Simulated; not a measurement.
Take Mg2Ge in the anti-fluorite structure (space group Fm-3m, No. 225) as the base.

```
Mg2Ge
1.0
    0.00000     3.21062     3.21062
    3.21062     0.00000     3.21062
    3.21062     3.21062     0.00000
Mg Ge
2 1
Direct
  0.25000   0.25000   0.25000
  0.75000   0.75000   0.75000
  0.00000   0.00000   0.00000
```

Cartesian axes are those of the cell as printed.

Level of theory: PBE/PAW, no spin-orbit coupling.

Before the change:

The smallest direct gap is 0.95 eV and the valley order is X along ⟨100⟩ 0.17 eV; L along ⟨111⟩ 0.94 eV; Γ 0.95 eV.

The change: uniaxial strain ε_zz = +0.50 %, all other strain components held at zero, atoms relaxed at fixed cell.

Task: What happens to the smallest direct gap, stress and valley order?

Result: The smallest direct gap shrinks by 0.04 eV (0.95 eV → 0.91 eV); the stress (xx, yy, zz, yz, xz, xy; compression positive) is (-0.10, -0.10, -0.53, 0.00, 0.00, 0.00) GPa; the valley order (the lowest conduction-band minima on the path, energy above the VBM, named in the base's zone) goes from X along ⟨100⟩ 0.17 eV; L along ⟨111⟩ 0.94 eV; Γ 0.95 eV to X along [100] 0.16 eV; X along [001] 0.18 eV; L along [1-11] 0.91 eV; Γ 0.91 eV.

Whether these cells are dynamically stable was not tested. The zero or small gap of Mg2Ge can change with the level of theory.
